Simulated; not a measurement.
A geometry from early in the relaxation of NH2 on the 1x1 (100) surface of rock-salt TiC (cut with top plane C + Ti), one in a 2x2 cell, started at the site 'bridge C-Ti (span 2.2 Å)'.

Host crystal: rock-salt TiC, a metal or without a clear band gap (PBE).

```
CELL_PARAMETERS angstrom
      6.12783     0.00000     0.00000
      0.00000     6.12783     0.00000
      0.00000     0.00000    25.50000
ATOMIC_POSITIONS crystal
  C  0.00000 0.00000 0.37102
  C  0.00000 0.50000 0.37102
  C  0.50000 0.00000 0.37102
  C  0.50000 0.50000 0.37102
  Ti 0.25000 0.25000 0.37574
  Ti 0.25000 0.75000 0.37574
  Ti 0.75000 0.25000 0.37574
  Ti 0.75000 0.75000 0.37574
  C  0.25000 0.25000 0.45751
  C  0.25000 0.75000 0.45751
  C  0.75000 0.25000 0.45751
  C  0.75000 0.75000 0.45751
  Ti 0.00000 0.00000 0.45820
  Ti 0.00000 0.50000 0.45820
  Ti 0.50000 0.00000 0.45820
  Ti 0.50000 0.50000 0.45820
  C  0.00229 0.99950 0.54318
  C  0.00158 0.49868 0.54290
  C  0.50183 0.99903 0.54227
  C  0.50167 0.49925 0.54223
  Ti 0.24848 0.24728 0.54182
  Ti 0.24986 0.74994 0.54215
  Ti 0.75241 0.24852 0.54212
  Ti 0.75212 0.74959 0.54184
  C  0.26201 0.25311 0.62917
  C  0.25744 0.74699 0.62817
  C  0.75022 0.25040 0.62862
  C  0.75442 0.74774 0.62927
  Ti 0.00432 0.99730 0.62967
  Ti 0.00292 0.49987 0.62471
  Ti 0.50801 0.99777 0.62333
  Ti 0.50437 0.50021 0.62378
  N  0.09529 0.09478 0.70332
  H  0.24392 0.12361 0.72111
  H  0.98089 0.18643 0.72678
```

Slab: 35 atoms, 6.6 Å thick at the start under the adsorbate (thin: gaps and levels are the slab's own); k 5x5x1, smearing 0.1 eV, dipole-corrected; one frame; no symmetry held; no spin, no spin-orbit, no U, no dispersion correction.

### Question
Which of the free atoms feel forces over three tenths of the largest in PBE, and what are they? Held atoms (counted from 1): 1, 2, 3, 4, 5, 6, 7, 8, 9, 10, 11, 12, 13, 14, 15, 16.

### Answer


```tsv
atom	Fx (eV/Å)	Fy	Fz
N33	-1.06	1.23	1.67
H35	1.03	-0.87	-1.06
H34	-0.35	-0.27	-0.32
```
